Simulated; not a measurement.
# A computed series for Ti2O3: pressure series

Start from Ti2O3 (space group P2_1/m, No. 11; a = 4.9920 Å, b = 2.9283 Å, c = 7.5615 Å, α = γ = 90.00°, β = 104.28°; a cell from a computed database, its experimental status unchecked).

Cell and atoms are relaxed at each pressure.

Computed with PBEsol (plane waves to 420 eV, PAW, no spin-orbit coupling).

```csv
P (GPa),V (Å³/atom)
-2.00,10.921
-1.00,10.815
0.30,10.682
0.70,10.643
1.49,10.566
2.99,10.428
4.99,10.261
7.50,10.074
9.99,9.909
```

### Question
Fit a third-order Birch–Murnaghan equation of state.

### Answer
Least squares on P(V) = (3B₀/2)[(V₀/V)^(7/3) − (V₀/V)^(5/3)]·[1 + (3/4)(B₀′ − 4)((V₀/V)^(2/3) − 1)] gives V₀ = 10.71 Å³/atom, B₀ ≈ 110 GPa (rounded to the nearest ten, too coarse to reproduce the table's pressures) and B₀′ = 5.0.

Load acts through the strain it causes; cell and atoms are relaxed under it. Stability against distortions was not tested. Competing high-pressure phases were not computed. No Hubbard U is applied, and correlation can decide whether such a compound is a metal. The final runs are not spin-polarised.

The program is a quantum-chemistry and plane-wave code.
